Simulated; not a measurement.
# A computed series for KZnF3: response to strain

Base system: KZnF3 in the cubic perovskite structure (space group Pm-3m, No. 221).

```
CELL_PARAMETERS angstrom
      4.12746     0.00000     0.00000
      0.00000     4.12746     0.00000
      0.00000     0.00000     4.12746
ATOMIC_POSITIONS crystal
  K  0.00000 0.00000 0.00000
  Zn 0.50000 0.50000 0.50000
  F  0.50000 0.00000 0.50000
  F  0.00000 0.50000 0.50000
  F  0.50000 0.50000 0.00000
```

Strains are applied to the cell and any free atomic positions relax.

Level of theory: PBE (PAW; 420 eV plane waves; without spin-orbit coupling).

```
case                       electron mass  band gap  volume per atom  width of the top valence band
------------------------  --------------  --------  ---------------  -----------------------------
base                      0.44 mₑ (at Γ)   3.71 eV         14.06 Å³                        1.51 eV
isotropic strain −3.00 %  0.45 mₑ (at Γ)   3.95 eV         12.83 Å³                            ___
isotropic strain −2.40 %  0.45 mₑ (at Γ)   3.91 eV         13.07 Å³                        1.92 eV
isotropic strain −1.80 %  0.45 mₑ (at Γ)   3.86 eV         13.32 Å³                        1.81 eV
isotropic strain −1.20 %  0.45 mₑ (at Γ)   3.81 eV         13.56 Å³                            ___
isotropic strain −0.60 %  0.44 mₑ (at Γ)   3.76 eV         13.81 Å³                        1.61 eV
```

Q: Some entries are withheld; estimate them.

A: 
- isotropic strain −3.00 %, width of the top valence band: 2.03 eV
- isotropic strain −1.20 %, width of the top valence band: 1.71 eV

Masses are band curvatures over ±0.01 Å⁻¹ around the edge. No phonon test of stability was made. Many cubic perovskites are stable only at high temperature; tilts and polar distortions were not tested.
